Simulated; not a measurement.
Here is the system:

```
InP
1.0
    0.00000     3.09383     2.55294
    3.09383     0.00000     2.55294
    3.09383     3.09383     0.00000
In P
1 1
Cartesian
  0.00000   0.00000   0.00000
  1.54692   1.54692   1.27647
```

Method: r2SCAN with spin-orbit coupling, rigid bands (plane waves, PAW). Condition of this run: uniaxial stress along [001] of 5 GPa (compression positive) (the target of the relaxation). Cell: cell and atoms relaxed with PBEsol, then loaded as said.

### Question
What conductivity effective mass do dilute electrons have at 300 K?

### Answer
0.25 (x), 0.25 (y), 0.72 (z) mₑ.

### Question
What conductivity effective mass do dilute holes have at 300 K?

### Answer
0.48 (x), 0.48 (y), 0.104 (z) mₑ.

### Question
And the band gap?

### Answer
0.67 eV at this level; semilocal functionals usually fall short of the measured gap.

Rigid bands, one relaxation time for all states, no polarons. Geometry: cell and atoms relaxed with PBEsol.
